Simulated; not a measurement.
**Zone-centre phonon calculation of ZnTe (F-43m, 2 atoms in the cell) at several settings**

```
CELL_PARAMETERS angstrom
      0.00000     2.97984     2.97984
      2.97984     0.00000     2.97984
      2.97984     2.97984     0.00000
ATOMIC_POSITIONS crystal
  Zn 0.50000 0.50000 0.50000
  Te 0.25000 0.25000 0.25000
```

Base: the program with PBE, PAW files. Its settings: basis.ecutwfc = 420 eV; kpoints.mp_grid.grid = 7 7 7; hamiltonian.xc = pbe; hamiltonian.pseudopotentials = {kind: paw} (an earlier, softer set of the program's PAW files); scf.occupations.method = gaussian; scf.occupations.width = 0.05 eV. Starting volume 26.46 Å³ per atom.

Each line gives the change from the base single point and the result:

- phonons.method: default → dfpt: zone-centre frequencies (cm⁻¹; negative means imaginary) 0, 0, 0, 202, 202, 202.
- kpoints.mp_grid.grid: 7 7 7 → 3 3 3; phonons.method: default → dfpt: zone-centre frequencies (cm⁻¹; negative means imaginary) 0, 0, 0, 202, 202, 202.
- scf.occupations.method: gaussian → fixed; scf.occupations.width: 0.05 eV → default; phonons.method: default → dfpt; phonons.dielectric: default → true; phonons.rigid_motions: default → translations: zone-centre frequencies (cm⁻¹; negative means imaginary) 0, 0, 0, 202, 202, 202; ε∞ at this k-point mesh, which may be far from converged in small-gap cells (xx, yy, zz) 8.73, 8.73, 8.73; Born charges at this mesh (mean of the diagonal, e) Zn 1.86, Te -1.86.

The starting cell comes from a database of computed structures (which also holds hypothetical and non-ambient phases and stackings), without a prior relaxation at this level. Its lattice was rescaled by a random factor within 2.5 % of one. In the base run, with a pressure of about 6 GPa the cell is away from its equilibrium volume at this level.

Frequencies and response belong to this unrelaxed cell. The frequencies leave out the LO–TO splitting: the threefold optical value is the transverse one, and in this polar crystal the longitudinal mode near the zone centre lies higher.

Keys are those of the program.
